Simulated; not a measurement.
Terminations of the (100) surface of germanium, measured from the surface '2 pairs of surface atoms bonded, H on every dangling bond'. Atoms come from or go to: Br: ½ Br2(g), Cl: ½ Cl2(g), H: ½ H2(g), I: ½ I2(g), N: ½ N2(g). ΔE is the energy of forming the row's surface from that one (negative: more stable at these reservoirs); the vacuum level's shift is aligned on the shared bottom. No zero-point or thermal terms. These are constructed structures in small cells; real faces may alloy, dewet or reconstruct in larger ones, and not all known structures of the face are among them. Slabs of about 15 Å with all that they carry, Fermi-Dirac smearing of 0.025 eV. Bottom of the slabs: built like the top, H on every dangling bond, free. Relaxed from the named starts with such symmetry as they have, on meshes of like density; energies extrapolated to zero smearing; no spin-orbit coupling, no U. Spin-polarised runs, if any, are marked in brackets, and their order is one that fits the cell; the others ran without spin. Where a second, spin-polarised start was run, the lower counts. A dash marks a value that is undefined for that row (no clear gap, or no work function of a gapped slab) or was not read reliably on its mesh.

Computed with PBE (plane waves to 420 eV, PAW).

```tsv
surface	atoms added per 1x1	ΔE per 1x1 (eV)	slab gap (eV)	shift of the vacuum level (eV)	work function (eV)
2 pairs of surface atoms bonded, Cl on both atoms of one pair (paired Ge at depth 0.0 Å) alone [spin start, no net moment]	+0.5 Cl, -1 H	-0.49	0.36	1.00	–
unpaired: 0 pairs of surface atoms bonded, no caps (2 Ge–Ge bonds formed; like top atoms buckled by 1.0 Å)	-1 H	0.54	–	0.13	–
2 pairs of surface atoms bonded, Cl on every dangling bond	+1 Cl, -1 H	…	0.62	1.53	–
2 pairs of surface atoms bonded, H on a paired Ge at depth 0.0 Å, Cl on the other 3 dangling bonds	+0.75 Cl, -0.75 H	-1.08	0.68	1.30	–
2 pairs of surface atoms bonded, one H, on a paired Ge at depth 0.0 Å [spin start, no net moment]	-0.75 H	0.43	–	0.04	4.62
2 pairs of surface atoms bonded, H on every dangling bond	none	0.00	0.81	0.00	–
2 pairs of surface atoms bonded, I on every dangling bond	-1 H, +1 I	-0.74	0.40	0.73	–
2 pairs of surface atoms bonded, H on 3 of 4 dangling bonds, none on a paired Ge at depth 0.0 Å [spin, 1.0 μB a cell]	-0.25 H	0.18	–	0.04	–
2 pairs of surface atoms bonded, Cl on a paired Ge at depth 0.0 Å, H on the other 3 dangling bonds	+0.25 Cl, -0.25 H	…	0.79	0.58	–
2 pairs of surface atoms bonded, Br on every dangling bond	+1 Br, -1 H	-1.14	0.57	1.17	–
2 pairs of surface atoms bonded, NH2 on every dangling bond (like top atoms buckled by 0.3 Å)	+1 H, +1 N	-0.72	0.69	-0.38	–
2 pairs of surface atoms bonded, Cl on 3 of 4 dangling bonds, none on a paired Ge at depth 0.0 Å [spin, 1.0 μB a cell]	+0.75 Cl, -1 H	…	–	1.36	–
```

Fill in the missing entries.


- 2 pairs of surface atoms bonded, Cl on every dangling bond, ΔE per 1x1 (eV): -1.41
- 2 pairs of surface atoms bonded, Cl on a paired Ge at depth 0.0 Å, H on the other 3 dangling bonds, ΔE per 1x1 (eV): -0.38
- 2 pairs of surface atoms bonded, Cl on 3 of 4 dangling bonds, none on a paired Ge at depth 0.0 Å [spin, 1.0 μB a cell], ΔE per 1x1 (eV): -0.90
